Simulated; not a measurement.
System: interstitial Li in rock-salt SrO (charge state +1). Calculation: PBE, PAW (plane waves to 420 eV).

Settings: 64 host sites, the relaxed PBE lattice, the Γ point alone, smearing 0.01 eV, spin-restricted, no image-charge correction. No zero-point or tunnelling terms. The charge state is imposed; whether it is stable for some Fermi level was not computed. Sites that were not tried may lie lower.

Barriers: single points on a 2×2×2 k-point mesh shifted by half a step at the bands' geometries.

The only route run: a direct jump of one Li atom; the atom moves 2.60 Å along (0.00, -0.50, 0.00) of the unit cell; the moving atom starts with neighbours 4 O at 2.03; 4 Sr at 2.49 Å and ends with 4 O at 2.03; 4 Sr at 2.49 Å. Its barrier is 0.78 eV. The saddle point's order was not checked, and it lies on a symmetry element of the cell, where a band can be held. The defect has 6 equivalent sites to jump to, 2.57 Å away. Attempt frequency: take 10 THz as a typical guess.

Q: Estimate the defect's diffusion coefficient at 800 K, how far it wanders in 10 years, and how much an error of 0.1 eV in the barrier would matter.

A: kT = 0.0689 eV, so each jump happens at Γ = ν exp(−E/kT) = 1.0e13 × exp(−11.31) ≈ 1.2e+08 s⁻¹. For uncorrelated jumps in a cubic host D = z λ² Γ / 6 = 6 × (2.57e-8 cm)² × 1.2e+08 / 6 ≈ 7.9e-08 cm²/s. The root-mean-square distance is √(6Dt) ≈ 10 cm. An error of 0.1 eV changes D by a factor exp(0.1/kT) ≈ 4.3, and the distance by its square root. This is the isolated defect's own diffusivity; trapping, its concentration and zero-point motion are left out.
